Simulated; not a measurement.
Start from Mg₂Si (space group Fm-3m, No. 225; a = 6.325 Å).

Now apply this change: every Mg is replaced by Ca; the structure is relaxed again.

Levels (PAW, earlier PAW set): PBEsol (420 eV, no SOC); PBEsol+SOC (420 eV, with spin-orbit coupling).

The geometry is relaxed with PBEsol.

| Item | Value |
|---|---|
| PBEsol lowest conduction level above the VBM at special points | X 0.47 eV; U 0.93 eV; K 0.93 eV; W 1.10 eV |
| PBEsol gap character | direct at X |
| PBEsol electron mass | 0.50 mₑ along k, 0.32 mₑ across (at X) |

Problem. Predict the lowest conduction level above the VBM at special points, gap character and electron mass from PBEsol+SOC.

Solution. The lowest conduction level above the VBM at special points changes from X 0.47 eV; U 0.93 eV; K 0.93 eV; W 1.10 eV to X 0.47 eV; U 0.93 eV; K 0.93 eV; W 1.09 eV; the gap character is still direct at X; the electron mass remains 0.50 mₑ along k, 0.32 mₑ across (at X).

Single points use the geometry relaxed with PBEsol. The spin-orbit shifts are approximate. Effective masses come from finite differences of ±0.01 Å⁻¹. Along k means along the line from Γ to the band edge. Stability against distortions was not tested. For Ca2Si in this form, whether it has been made was not checked.
